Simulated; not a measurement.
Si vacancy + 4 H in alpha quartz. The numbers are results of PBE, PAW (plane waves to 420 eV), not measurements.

Input file:

Input:
```yaml
crystal:
  lattice:
    - [10.04225486, 0.0, 0.0]
    - [-5.02112744, 8.69684782, 0.0]
    - [0.0, 0.0, 11.01902412]
  atoms:
    - { symbol: Si, position: [0.2358123416, 0.00196299, 0.3343776418] }
    - { symbol: Si, position: [0.271727632, 0.2699729314, -0.0053025943] }
    - { symbol: O, position: [0.0807606896, 0.3637642626, 0.2830583271] }
    - { symbol: O, position: [0.1209386771, 0.2101402233, 0.0823590147] }
    - { symbol: O, position: [0.2068522862, 0.1324627329, 0.3959295109] }
    - { symbol: O, position: [0.2973217154, 0.4251955377, 0.4415597061] }
    - { symbol: O, position: [0.3669538656, 0.0787937048, 0.2292666592] }
    - { symbol: O, position: [0.4240103864, 0.3022382423, 0.0695472311] }
    - { symbol: Si, position: [0.0019194518, 0.2349898132, 0.6692092603] }
    - { symbol: Si, position: [0.2457777016, 0.0026193982, 0.8319365432] }
    - { symbol: Si, position: [0.2641915218, 0.2633289672, 0.5015400156] }
    - { symbol: O, position: [0.0768837999, 0.3657036418, 0.7756219114] }
    - { symbol: O, position: [0.1334357982, 0.2082801991, 0.6069389503] }
    - { symbol: O, position: [0.2220232274, 0.1361374793, 0.8931769404] }
    - { symbol: O, position: [0.3085946888, 0.4295946182, 0.9284966486] }
    - { symbol: O, position: [0.3815455331, 0.0793209905, 0.7306233223] }
    - { symbol: O, position: [0.4230760197, 0.2895844203, 0.5621364424] }
    - { symbol: Si, position: [-0.0004180592, 0.7392834071, 0.1681729166] }
    - { symbol: Si, position: [0.240912846, 0.5026280605, 0.3388714445] }
    - { symbol: Si, position: [0.2617159302, 0.7610794671, 0.0016261679] }
    - { symbol: O, position: [0.0771226823, 0.8712564528, 0.2722617493] }
    - { symbol: O, position: [0.1281386505, 0.7087603154, 0.1044241669] }
    - { symbol: O, position: [0.2148451541, 0.636029667, 0.3981331498] }
    - { symbol: O, position: [0.2923505605, 0.9264985087, 0.4387701278] }
    - { symbol: O, position: [0.3660112141, 0.5710005267, 0.2286113948] }
    - { symbol: O, position: [0.4198528736, 0.7915148385, 0.0663926567] }
    - { symbol: Si, position: [0.0032810821, 0.7409147265, 0.6686248991] }
    - { symbol: Si, position: [0.2384762734, 0.5010261558, 0.8319204971] }
    - { symbol: Si, position: [0.2662785158, 0.7687287359, 0.5013869606] }
    - { symbol: O, position: [0.0853080339, 0.8786145177, 0.7679465879] }
    - { symbol: O, position: [0.1313284154, 0.7101147055, 0.6040890224] }
    - { symbol: O, position: [0.2047870597, 0.6244195544, 0.9008056251] }
    - { symbol: O, position: [0.2943752709, 0.9194173045, 0.9356999878] }
    - { symbol: O, position: [0.3619468587, 0.5814952919, 0.7230693888] }
    - { symbol: O, position: [0.4274635593, 0.8030047489, 0.5633796871] }
    - { symbol: Si, position: [0.4986469902, 0.237208156, 0.1677872845] }
    - { symbol: Si, position: [0.7265166544, -0.0130212618, 0.3372063389] }
    - { symbol: Si, position: [0.75470549, 0.259115537, -0.0028768799] }
    - { symbol: O, position: [0.5835317497, 0.3666922857, 0.2724419683] }
    - { symbol: O, position: [0.6184371144, 0.1997550021, 0.0977732704] }
    - { symbol: O, position: [0.7069941283, 0.1243766997, 0.398206902] }
    - { symbol: O, position: [0.8016707897, 0.4196370805, 0.4351679778] }
    - { symbol: O, position: [0.8523597467, 0.0443232135, 0.2292965791] }
    - { symbol: O, position: [0.9061493965, 0.2870034225, 0.0744225259] }
    - { symbol: Si, position: [0.5051528535, 0.2397753134, 0.6658022834] }
    - { symbol: Si, position: [0.7386077576, -0.0020548971, 0.833064478] }
    - { symbol: Si, position: [0.7666856658, 0.2596152498, 0.4998115875] }
    - { symbol: O, position: [0.5814696655, 0.3767540638, 0.7666656904] }
    - { symbol: O, position: [0.6351289765, 0.2112131596, 0.6036432535] }
    - { symbol: O, position: [0.7096753491, 0.1300956952, 0.8920025549] }
    - { symbol: O, position: [0.7869231296, 0.4202457378, 0.9376671706] }
    - { symbol: O, position: [0.8735936711, 0.0742714203, 0.7309377183] }
    - { symbol: O, position: [0.9244191571, 0.2896302488, 0.5653841868] }
    - { symbol: Si, position: [0.4951787068, 0.734665338, 0.1711310117] }
    - { symbol: Si, position: [0.741710112, 0.4970701533, 0.3353481922] }
    - { symbol: Si, position: [0.7599127682, 0.7630891221, 0.0040694685] }
    - { symbol: O, position: [0.5591590697, 0.8581557226, 0.2823948988] }
    - { symbol: O, position: [0.6280075614, 0.7099670113, 0.1083639924] }
    - { symbol: O, position: [0.7072742476, 0.6214570526, 0.4010530909] }
    - { symbol: O, position: [0.784016488, 0.9124551827, 0.4416561689] }
    - { symbol: O, position: [0.873853442, 0.5783587812, 0.2314496801] }
    - { symbol: O, position: [0.919313342, 0.7913445323, 0.0650267311] }
    - { symbol: Si, position: [0.4992610271, 0.7390784811, 0.6651797006] }
    - { symbol: Si, position: [0.7375596668, 0.5037747017, 0.8346848499] }
    - { symbol: Si, position: [0.7584617108, 0.7553247098, 0.503437475] }
    - { symbol: O, position: [0.5795487851, 0.8686861856, 0.7707631911] }
    - { symbol: O, position: [0.6231622481, 0.6991202165, 0.6053306965] }
    - { symbol: O, position: [0.7044364068, 0.6295540596, 0.9000937059] }
    - { symbol: O, position: [0.7910865012, 0.9217271839, 0.9394152032] }
    - { symbol: O, position: [0.8770686616, 0.5845114572, 0.7365756037] }
    - { symbol: O, position: [0.9190244536, 0.7902980692, 0.5666272733] }
    - { symbol: H, position: [0.1290488412, 0.2498646667, 0.165183476] }
    - { symbol: H, position: [-0.1409830894, 0.1260085153, 0.1768107459] }
    - { symbol: H, position: [0.0231231334, 0.386409726, 0.2230065596] }
    - { symbol: H, position: [-0.0172922588, 0.2606396578, 0.0434273216] }
  host:
    repeats: [2, 2, 2]
    atoms:
      - { symbol: Si, position: [0.0, 0.4766082, 0.3333333] }
      - { symbol: Si, position: [0.4766082, 0.0, 0.6666667] }
      - { symbol: Si, position: [0.5233918, 0.5233918, 0.0] }
      - { symbol: O, position: [0.1588963, 0.744403, 0.5386261] }
      - { symbol: O, position: [0.255597, 0.4144933, 0.2052928] }
      - { symbol: O, position: [0.4144933, 0.255597, 0.7947072] }
      - { symbol: O, position: [0.5855067, 0.8411037, 0.8719594] }
      - { symbol: O, position: [0.744403, 0.1588963, 0.4613739] }
      - { symbol: O, position: [0.8411037, 0.5855067, 0.1280406] }
basis:
  ecutwfc: 420
  ecutrho_ratio: 4
  xc_grid: 2
kpoints:
  mp_grid: { grid: [2, 2, 2] }
hamiltonian:
  xc: pbe
  dispersion: none
  pseudopotentials: { kind: paw }
scf:
  n_extra_bands: 15
  occupations: { method: fermi_dirac, width: 0.01 }
checkpoint:
  read: qp0m0.run
  write: qp0m0.mesh.run
  write_every: 1000
  write_wavefunctions: false
output:
  forces: true
  eigenvalues: true
  eigenstates:
    kpoints:
      - [0.0, 0.0, 0.0]
    e_range: [-6.7, 6.7]
    localisation: true
```

Output (later SCF tables left out, long numbers rounded):

```
WARN dft: RAYON_NUM_THREADS=4 ignored (pool sized by the plan → 4); use --threads N
Pseudopotentials: kind: paw
Pseudopotential: Si, paw, valence charge 4
Pseudopotential: O, paw, valence charge 6
Pseudopotential: H, paw, valence charge 1
Functional definition: PBE
Crystal: 75 atoms, lattice volume = 962.357 Å³
Basis set: ecut = 420 eV, 18793 PW (Γ), exchange–correlation on 144×144×150 points (8 copies of the dense FFT grid, shifted against one another)
Bands: 207, of which v1, the nominal top of the filled ones, is band 192 counted from 1 (191 counted from 0)
Symmetry: 1 space group operations
Space group: P1 (ITA 1), of the structure as read, at distance tolerance 9.9e-5 Å
k-points: 8
Initial density: read from a saved state, or passed on in memory by an earlier SCF of this step, an earlier step, the calling program or the single point that …
Stability of the state it starts from, as read at its close in the unpolarized treatment …
Initial wavefunctions: pseudopotential atomic-orbital guess
Eigensolver: davidson
Functional: x = pbe(κ = 0.804, μ = 0.219515), c = pbe(β = 0.066725)
iter 1 solved again at ethr=1.40e-6 eV; its pass at ethr=3.10e-3 eV (dr2=5.37e-3 eV) is discarded
SCF iter   1: F=—  HF=-42002.255928 eV  |F-HF|=—  |Δ(HF+E_count)|=         —  Δρ=7.28e-6  dr2=6.29e-7  ethr=1.40e-6  ⟨swp⟩=6.8  Hψ=13535  notcnv=0
all-band conjugate gradients solve this SCF's bands
preconditioner: auto → Resta (q_TF=auto, 2.341 Å⁻¹)
SCF iter   2: F=—  HF=-42002.254849 eV  |F-HF|=—  |Δ(HF+E_count)|=   1.08e-3  Δρ=6.90e-6  dr2=3.81e-7  ethr=1.64e-10  ⟨swp⟩=4.0  Hψ=5337  notcnv=0
SCF iter   3: F=-42002.254849 eV  HF=-42002.254849 eV  |F-HF|=7.18e-8  |Δ(HF+E_count)|=   8.41e-8  Δρ=3.19e-6  dr2=9.26e-8  ethr=2.60e-11  ⟨swp⟩=6.1  Hψ=8827  notcnv=0
SCF 1 converged in 3 iterations: F = -42002.254849 eV  dr2 = 9.26e-8
NSCF: frozen V_eff on 1 k-points
SCF converged after 3 iterations
Stability not checked: this state was not tested for a lower state beside it, because too few of the mixer's solves of this state at the end of the SCF gave a …
Free energy (F): -42002.254849 eV
Harris-Foulkes:  -42002.254849 eV  (|F-HF|=7.18e-8)
Internal energy: -42002.254849 eV  (E = F + TS)
E sigma→0 (E₀):  -42002.254849 eV
Fermi energy:    4.823181 eV
--- Per-component energies (eV) ---
  E_band       = -1877.629512
  E_kinetic    = 9639.244705
  E_local      = -24461.472336  (includes V_loc(G=0)·N_el)
  E_nonlocal   = 2859.840471
  E_hartree    = 8797.387560
  E_xc         = -4873.160892
  E_vxc        = -5676.907572  (∫ρ·V_xc dr)
  E_paw        = -19434.493785  (= ΣΔE_a)
  E_vpaw       = -1833.212029  (= ΣTr[D̂ρ^β])
  E_aug_tail   = 0.119693  (compensation charges beyond the density's cutoff)
  E_ewald      = -14529.720263
  E_smearing   = -0.000000  (= −TS)
  E_closure    = -0.000000  (closes the sum)
  Σ components = -42002.254849   (vs F -42002.254849, Δ=0.00e0)
  [band-id]    e_kinetic+e_local+e_nonlocal+2·e_hartree+e_vxc+e_vpaw+e_augmentation_tail = -1877.611948   (vs E_band -1877.629512, Δ=1.76e-2)
--- Forces (eV/Å), atoms counted from 1 ---
  atom   1  Si    -0.00151472    -0.00034511    -0.00140086
  atom   2  Si     0.00260715    -0.00049351    -0.00208316
  atom   3  O     -0.00272233     0.00006766    -0.00102366
  atom   4  O     -0.00112184     0.00374875     0.01375142
  atom   5  O      0.00189524    -0.00073412    -0.00085789
  atom   6  O     -0.00180479     0.00070142    -0.00043577
  atom   7  O     -0.00046125    -0.00132450     0.00016352
  atom   8  O     -0.00018669    -0.00185666     0.00186443
  atom   9  Si     0.00014003     0.00118520    -0.00013432
  atom  10  Si    -0.00126113     0.00168426    -0.00071890
  atom  11  Si    -0.00085834     0.00146028     0.00059758
  atom  12  O      0.00036401    -0.00033828    -0.00035731
  atom  13  O      0.00018945    -0.00082971     0.00022449
  atom  14  O      0.00043776     0.00040343     0.00081090
  atom  15  O     -0.00107493     0.00033461    -0.00155678
  atom  16  O      0.00055825     0.00022820    -0.00055437
  atom  17  O     -0.00067719     0.00058810    -0.00018336
  atom  18  Si    -0.00063252    -0.00045844     0.00042208
  atom  19  Si     0.00096797    -0.00203908     0.00296621
  atom  20  Si     0.00125687     0.00021685    -0.00167628
  atom  21  O      0.00071154     0.00083961     0.00036834
  atom  22  O     -0.00040422     0.00012741     0.00043522
  atom  23  O      0.00044686     0.00043622    -0.00073101
  atom  24  O     -0.00031924     0.00082614     0.00078809
  atom  25  O     -0.00043260     0.00232932     0.00048649
  atom  26  O      0.00070031     0.00021820     0.00083616
  atom  27  Si    -0.00037906    -0.00073336     0.00009515
  atom  28  Si    -0.00118617    -0.00075022     0.00099626
  atom  29  Si    -0.00139286    -0.00137139     0.00141149
  atom  30  O      0.00022774    -0.00045667     0.00010471
  atom  31  O      0.00118801     0.00023432    -0.00061890
  atom  32  O     -0.00031787    -0.00004167     0.00042555
  atom  33  O      0.00042421    -0.00113673     0.00125252
  atom  34  O     -0.00005913     0.00055327    -0.00166304
  atom  35  O      0.00041424    -0.00055226    -0.00074886
  atom  36  Si     0.00051355     0.00194406    -0.00083965
  atom  37  Si     0.00258047     0.00176973     0.00235080
  atom  38  Si     0.00174384    -0.00076476    -0.00045334
  atom  39  O     -0.00030386    -0.00006912    -0.00021554
  atom  40  O     -0.00098744    -0.00067267     0.00062009
  atom  41  O     -0.00102847    -0.00095643    -0.00133879
  atom  42  O      0.00046999     0.00003029    -0.00074593
  atom  43  O      0.00298057    -0.00702126     0.00444924
  atom  44  O     -0.00573113     0.00250960     0.00179912
  atom  45  Si     0.00094352    -0.00110677     0.00164987
  atom  46  Si    -0.00120606     0.00134163     0.00089575
  atom  47  Si     0.00030857     0.00070752     0.00240492
  atom  48  O     -0.00050167     0.00067601    -0.00074252
  atom  49  O      0.00000638     0.00073722    -0.00076453
  atom  50  O      0.00030661    -0.00116411    -0.00132130
  atom  51  O     -0.00075821    -0.00119917     0.00060102
  atom  52  O     -0.00038343     0.00011872    -0.00000719
  atom  53  O      0.00038326    -0.00043640    -0.00002617
  atom  54  Si    -0.00100084    -0.00152809    -0.00299560
  atom  55  Si    -0.00042576    -0.00064842     0.00099765
  atom  56  Si     0.00035779    -0.00034821    -0.00173612
  atom  57  O      0.00094285    -0.00029598    -0.00170758
  atom  58  O      0.00041321     0.00097510     0.00154260
  atom  59  O      0.00037981     0.00026888    -0.00021723
  atom  60  O     -0.00134088    -0.00099222    -0.00014220
  atom  61  O     -0.00026756     0.00063108    -0.00056609
  atom  62  O      0.00048226     0.00014636     0.00051909
  atom  63  Si     0.00016410     0.00085770     0.00127444
  atom  64  Si     0.00151833    -0.00071050    -0.00089473
  atom  65  Si     0.00124190     0.00049579    -0.00019617
  atom  66  O     -0.00025594     0.00039441    -0.00032065
  atom  67  O      0.00031785    -0.00111560     0.00100083
  atom  68  O     -0.00081640     0.00014055     0.00084974
  atom  69  O      0.00031162    -0.00033818     0.00040619
  atom  70  O     -0.00135285     0.00010376     0.00065410
  atom  71  O     -0.00025104     0.00113923    -0.00085591
  atom  72  H     -0.00166147    -0.00421083    -0.01590333
  atom  73  H     -0.00352004     0.00600679    -0.00451798
  atom  74  H      0.00397427    -0.00059220     0.00131863
  atom  75  H      0.00568346     0.00048457    -0.00005041
  max |Σ_I F_I| component: 4.60e-5 eV/Å
--- Band table (eV; the first three rows and the last of 8) ---
  k-point 0: bands = [bands 181 to 202 of 207] ["1.5746", "1.6023", "1.6357", "1.6555", "1.6795", "1.7004", "1.7050", "1.7391", "1.7934", "1.8474", "1.8649", "2.1103", "7.5222", "9.3961", "9.4070", "9.6613", "9.6863", "9.7310", "10.2500", "10.2605", "10.3151", "10.3576"]
  k-point 1: bands = [bands 181 to 202 of 207] ["1.4971", "1.5366", "1.6142", "1.6353", "1.6899", "1.7269", "1.7386", "1.7529", "1.7782", "1.7843", "1.8259", "2.1114", "8.0650", "8.1327", "9.8417", "9.8991", "9.9263", "9.9604", "9.9761", "10.0460", "10.4025", "10.5132"]
  k-point 2: bands = [bands 181 to 202 of 207] ["1.4983", "1.5174", "1.5834", "1.5950", "1.6179", "1.6775", "1.7052", "1.7222", "1.7440", "1.7882", "1.8784", "2.0751", "8.3235", "8.4058", "9.5597", "9.5694", "9.7600", "9.7829", "9.8940", "9.9880", "10.1861", "10.2503"]
  k-point 7: bands = [bands 181 to 202 of 207] ["1.4825", "1.5294", "1.5458", "1.6611", "1.6722", "1.7071", "1.7258", "1.7522", "1.7832", "1.8128", "1.8284", "2.1115", "8.7177", "8.8068", "8.8168", "8.8830", "9.7287", "9.7920", "9.8166", "9.8798", "10.6144", "10.7119"]
```
